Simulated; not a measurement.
This concerns the formation energy of CrCuO2 (R-3m) from the elements. Reaction: Cr (bcc) + Cu (fcc) + O2 (gas) → CrCuO2 (R-3m). A negative value means that the right-hand side lies lower. The value is per atom of the solid.

CrCuO2 (R-3m), 4 atoms in the cell; this is a cell whose start was taken from, or built on, an entry of a structure database, and that this text hasn't matched to a measured one; spin state with PBE: net moment 3.0 μB a cell, k-point mesh 14×14×14 on the run's own vectors.
```
CELL_PARAMETERS angstrom
     -1.50634     2.60906     0.00000
     -3.01269     0.00000     0.00000
     -1.50634     0.86969     5.70517
ATOMIC_POSITIONS crystal
  Cu 0.00000 0.00000 0.00000
  O  0.10845 0.10845 0.67465
  O  0.89155 0.89155 0.32535
  Cr 0.50000 0.50000 0.50000
```

Cr (bcc, Im-3m), 2 atoms in the cell; spin state with PBE: moments up on 1 and down on 1 atoms, net moment 0.0 μB a cell (site moments of ±0.95 μB with PBE, but ±2.7 μB with HSE06, which strongly over-magnetizes this metal), k-point mesh 20×20×20 on the run's own vectors. Conventional cell: a = b = c = 2.864 Å, α = β = γ = 90.00°.

Cu (fcc, Fm-3m), 1 atom in the cell; spin state with PBE: run without spin, k-point mesh 28×28×28 on the run's own vectors. Conventional cell: a = 3.6292 Å, b = 3.6292 Å, c = 3.6292 Å, α = 90.00°, β = 90.00°, γ = 90.00°.

An isolated O2 molecule (triplet) in a box of 11 × 11 × 13 Å.

Computed with an electronic-structure code (plane waves, PAW), its PAW set soft_1, cutoff 420 eV. The structures are at rest with PBE; other levels are single points on them. HSE06 runs on coarser k-point meshes, mended by the PBE difference between the two meshes. Some cells are metallic or hold partly filled levels, where a hybrid on a coarse mesh is less sure. Neutral cells; Fermi-Dirac smearing of at most 0.10 eV in the solids, energies taken to zero width. The lattices are those relaxed with PBE, so at other levels the solids can be strained. A dispersion term (D3(BJ), or D4 for r2SCAN) was computed beside these levels and is taken off wherever the name lacks it. Space groups of crystals are read within 0.01 Å. Static lattices, no vibrational contributions. No Hubbard U is applied. Spin states are those reached from the starting moments, not proven ground states. Where moments are parallel, another order may lie lower.

Question: What is the computed value (HSE06)?

Answer: -1.77 eV/atom, for Cr (bcc) + Cu (fcc) + O2 (gas) → CrCuO2 (R-3m).

The program is a code for electronic structure.
